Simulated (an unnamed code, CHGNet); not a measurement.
**How the lattice parameter c of GeS2 (I-42d, No. 122, 6 atoms in the cell; start COD 1528803) moves with the method**

No measured value is used here.

**Question.** Put these levels in order of the lattice parameter c that they give for GeS2 (I-42d, No. 122, 6 atoms in the cell; start COD 1528803), smallest first: CHGNet-r²SCAN, PBE-D3(BJ) (unnamed code), PBEsol (unnamed code), r²SCAN+rVV10 (unnamed code).

**Answer.** PBEsol (9.003 Å), r²SCAN+rVV10 (9.093 Å), PBE-D3(BJ) (9.287 Å), CHGNet-r²SCAN (9.351 Å)

PBE-D3(BJ), CHGNet-r²SCAN: the relaxation could not lower the start's symmetry, so the cell can be a saddle point above a distorted one. Cutoffs differ between the levels. The unnamed code's density-functional and Hartree–Fock values are scalar-relativistic unless marked +SOC, with PAW data made under PBE.

Machine-learned potentials (CHGNet-r²SCAN) are trained on DFT data: a solid inside that data is no test of them.
